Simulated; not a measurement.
Data:

Host crystal: tetragonal ZrO2, with a band gap (PBE, scalar-relativistic without spin-orbit coupling).

End structure of O on the 1x1 (101) surface of tetragonal ZrO2 (a metastable polymorph) (cut with top plane O), one in a 2x1 cell, started at the site 'over Zr at depth 1.0 Å':

```yaml
crystal:
  lattice:
    - [7.24210, 0.00000, 0.00000]
    - [0.00000, 6.40475, 0.00000]
    - [0.00000, 0.00000, 27.00000]
  atoms:
    - { symbol: O, position: [0.25000, 0.49467, 0.35904] }
    - { symbol: O, position: [0.75000, 0.49467, 0.35904] }
    - { symbol: O, position: [0.00000, 0.06303, 0.36570] }
    - { symbol: O, position: [0.50000, 0.06303, 0.36570] }
    - { symbol: Zr, position: [0.00000, 0.67594, 0.39502] }
    - { symbol: Zr, position: [0.50000, 0.67594, 0.39502] }
    - { symbol: Zr, position: [0.25000, 0.20095, 0.38846] }
    - { symbol: Zr, position: [0.75000, 0.20095, 0.38846] }
    - { symbol: O, position: [0.25000, 0.82368, 0.41356] }
    - { symbol: O, position: [0.75000, 0.82368, 0.41356] }
    - { symbol: O, position: [0.00000, 0.38992, 0.42596] }
    - { symbol: O, position: [0.50000, 0.38992, 0.42596] }
    - { symbol: O, position: [0.25000, 0.16448, 0.46710] }
    - { symbol: O, position: [0.75000, 0.16448, 0.46710] }
    - { symbol: O, position: [0.00000, 0.72735, 0.47622] }
    - { symbol: O, position: [0.50000, 0.72735, 0.47622] }
    - { symbol: Zr, position: [0.00439, 0.35672, 0.50238] }
    - { symbol: Zr, position: [0.49561, 0.35672, 0.50238] }
    - { symbol: Zr, position: [0.25000, 0.86558, 0.49836] }
    - { symbol: Zr, position: [0.75000, 0.87240, 0.49692] }
    - { symbol: O, position: [0.25000, 0.50190, 0.51959] }
    - { symbol: O, position: [0.75000, 0.49180, 0.52484] }
    - { symbol: O, position: [0.00122, 0.05992, 0.53306] }
    - { symbol: O, position: [0.49878, 0.05992, 0.53306] }
    - { symbol: O, position: [0.25000, 0.83049, 0.57606] }
    - { symbol: O, position: [0.75000, 0.83364, 0.57475] }
    - { symbol: O, position: [0.00531, 0.40218, 0.58706] }
    - { symbol: O, position: [0.49469, 0.40218, 0.58706] }
    - { symbol: Zr, position: [0.00097, 0.03431, 0.61027] }
    - { symbol: Zr, position: [0.49903, 0.03431, 0.61027] }
    - { symbol: Zr, position: [0.25000, 0.54496, 0.61153] }
    - { symbol: Zr, position: [0.75000, 0.53794, 0.60486] }
    - { symbol: O, position: [0.25000, 0.16288, 0.63404] }
    - { symbol: O, position: [0.75000, 0.17812, 0.63169] }
    - { symbol: O, position: [0.98379, 0.73959, 0.64188] }
    - { symbol: O, position: [0.51621, 0.73959, 0.64188] }
    - { symbol: O, position: [0.25000, 0.61034, 0.68573] }
```

Model: 37-atom slab, 7.6 Å thick at the start under the adsorbate (thin: gaps and levels are the slab's own), 3x3x1 mesh, Fermi-Dirac 0.01 eV, dipole correction, single point; on the structure that PBE left under its start's symmetry; spin-polarised, ending with about 2.0 μB a cell; orders that need a larger cell were not tried, no spin-orbit, no U, no dispersion correction. The program's check for a lower electronic state was not made. It is one chosen start, not shown to be the lowest state of the adsorbate.

A negative adsorption energy means that the adsorbate is more stable on the surface than in its reference.

Problem. Predict the adsorption energy against ½ O2(g) at the same level from r2SCAN, at the PBE geometry and the start's symmetry run with an electronic-structure code.

Solution. 1.62 eV

Problem. What is the computed change of the step from the bottom to the top vacuum level, against the clean slab (r2SCAN, at the PBE geometry and the start's symmetry)?

Solution. 0.55 eV
